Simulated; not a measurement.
Strongest site found for several adsorbates on monolayer 1H MoS2 basal plane.

Host crystal: monolayer 1H MoS2, with a band gap (PBE, scalar-relativistic without spin-orbit coupling).

The numbers are results of PBE (plane waves to 420 eV, PAW), not measurements.

Counted are starts at which the adsorbate stayed whole and on top. One free-standing sheet, 2 × 2 k-points, which is coarse where an adsorbate such as Li or CH3 gives an electron to the conduction band: the band's filling is poorly sampled, and the sign of an energy as small as Li's isn't settled. No dispersion, zero-point or thermal terms; negative values mean that the adsorbate is more stable on the sheet than in the listed reference, and a positive value doesn't rule out a bond to the sheet.

```csv
"adsorbate, area an adsorbate",reference,bonded to,E_ads (eV),shortest bond to the host (Å)
"Li, 79 Å²",an atom of bcc Li,Mo + 3 S,-0.14,[?]
"H, 79 Å²",½ H2(g),S,1.88,1.40
"CH3, 79 Å²",CH4(g) − ½ H2(g),S,[?],1.80
"N, 79 Å²",½ N2(g),S,3.77,1.53
"F, 79 Å²",½ F2(g),S,-0.47,1.85
"O, 79 Å²",½ O2(g),S,-0.48,[?]
"OH, 79 Å²",H2O(g) − ½ H2(g),S,[?],1.86
"Ag, 79 Å²",an atom of fcc Ag,3 S,2.00,[?]
```

Task: Some entries are withheld; supply them.

Result: 
- Li, 79 Å², shortest bond to the host (Å): 2.35
- CH3, 79 Å², E_ads (eV): 2.22
- O, 79 Å², shortest bond to the host (Å): 1.49
- OH, 79 Å², E_ads (eV): 2.48
- Ag, 79 Å², shortest bond to the host (Å): 2.75
